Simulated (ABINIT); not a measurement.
Input and output of a self-consistent single point for Ti3In (Fm-3m, 4 atoms in the cell) (ABINIT).

Computed with PBEsol, PAW (JTH v2.0 PBE PAW, files made for PBE) (plane waves; ABINIT).

The change in words: lattice scaled by 0.98. Reference geometry:
```
Ti3In
1.0
    0.00000     3.32106     3.32106
    3.32106     0.00000     3.32106
    3.32106     3.32106     0.00000
Ti In
3 1
Direct
  0.75000   0.75000   0.75000
  0.25000   0.25000   0.25000
  0.00000   0.00000   0.00000
  0.50000   0.50000   0.50000
```
Moments meant for the start (each program seeds them in its own way; μB, in the order of the atoms Ti Ti Ti In): 0.0 0.0 1.0 0.0.

Reference input (self-consistent single point, DFT, PBEsol, plane waves, PAW (JTH v2.0 PBE PAW, files made for PBE)): pseudos = [Ti.GGA_PBE-JTH.xml, In.GGA_PBE-JTH.xml]; ecut = 30 Ha; pawecutdg = 60 Ha; pawxcdev = 0; ixc = -116133; nsppol = 2; occopt = 3; tsmear = 0.00367493 Ha; ngkpt = 8 8 8; nshiftk = 1; shiftk = 0 0 0; potentials = JTH v2.0 PBE PAW. This run's input differs from it in these lines:

```diff
@@ -5,5 +5,5 @@
 rprim
-         0.0000000000    6.2758938434    6.2758938434
-         6.2758938434   -0.0000000000    6.2758938434
-         6.2758938434    6.2758938434   -0.0000000000
+         0.0000000000    6.1503763445    6.1503763445
+         6.1503763445    0.0000000000    6.1503763445
+         6.1503763445    6.1503763445    0.0000000000
 natom 4
```

Output (repeated stretches shortened):

```
--- !BeginCycle
solver: {iscf: 17, nstep: 60, nline: 4, wfoptalg: 10, }
tolerances: {toldfe: 1.00E-09, }
...

     iter   Etot(hartree)     deltaE(h) residm    nres2    magn
 ETOT  1  -225.33655286365    -2.25E+02 8.99E+00 1.00E+02 0.346
 ETOT  2  -234.11647445518    -8.78E+00 3.38E-01 2.15E+02 0.493
 ETOT  3  -233.89684421308     2.20E-01 9.34E-02 5.23E+01 0.466
 ETOT  4  -233.87576145323     2.11E-02 8.39E-02 7.72E+01 0.606
 ETOT  5  -233.83118339240     4.46E-02 3.32E-02 8.25E+00 0.569
   [... 12 lines left out ...]
 ETOT 18  -233.83371315546    -5.05E-09 3.79E-04 2.54E-06 1.425
 ETOT 19  -233.83371315653    -1.07E-09 5.45E-04 2.48E-07 1.425
 ETOT 20  -233.83371315677    -2.38E-10 2.74E-04 5.52E-09 1.425
 ETOT 21  -233.83371315684    -6.98E-11 3.16E-04 1.24E-09 1.425
 At SCF step   21, etot is converged :
  for the second time, diff in etot=  6.978E-11 < toldfe=  1.000E-09

 Cartesian components of stress tensor (hartree/bohr^3)
  sigma(1 1)= -5.62254944E-05  sigma(3 2)=  0.00000000E+00
  sigma(2 2)= -5.62254944E-05  sigma(3 1)=  0.00000000E+00
  sigma(3 3)= -5.62254944E-05  sigma(2 1)=  0.00000000E+00

 Integrated electronic and magnetization densities in atomic spheres:
 Radius=ratsph(iatom), smearing ratsm=  0.0000. Diff(up-dn)=approximate z local magnetic moment.
 Atom    Radius    up_density   dn_density  Total(up+dn)  Diff(up-dn)
    1   2.30803     5.166995     5.006577     10.173572     0.160418
    2   2.30803     5.166995     5.006577     10.173572     0.160418
    3   2.30803     5.474677     4.749042     10.223719     0.725635
   [... lines left out ...]
 Total magnetization (from the atomic spheres):             1.032431
 Total magnetization (exact up - dn):                       1.424692
 Fermi (or HOMO) energy (hartree) =   0.29586   Average Vxc (hartree)=  -0.42267
 Fermi (or HOMO) energy (eV) =   8.05078   Average Vxc (eV)= -11.50132
   [... lines left out ...]
'-kT*entropy'       : -6.54238471206676E-03
total_energy        : -2.33833714440295E+02
total_energy_eV     : -6.36293896304449E+03
...

-Cartesian components of stress tensor (GPa)         [Pressure=  1.6542E+00 GPa]
- sigma(1 1)= -1.65421088E+00  sigma(3 2)=  0.00000000E+00
- sigma(2 2)= -1.65421088E+00  sigma(3 1)=  0.00000000E+00
- sigma(3 3)= -1.65421088E+00  sigma(2 1)=  0.00000000E+00

 Calculation completed.
```

The run converged in 21 iterations. Against the reference run the free energy goes down by 8.7 meV/atom, the pressure goes from -4.73 to 1.65 GPa and the size of the net moment goes from 0.43 to 0.36 μB/atom.

The starting cell comes from a database of computed structures (which also holds hypothetical and non-ambient phases and stackings), without a prior relaxation at this level. For this run, on top of that: lattice scaled by 0.98. The moments on the three Ti atoms came out parallel; an antiparallel order among them is also possible and was not tried here. The potentials were made for another functional than the one used.

Cost on one core of a shared machine: roughly 10 min.
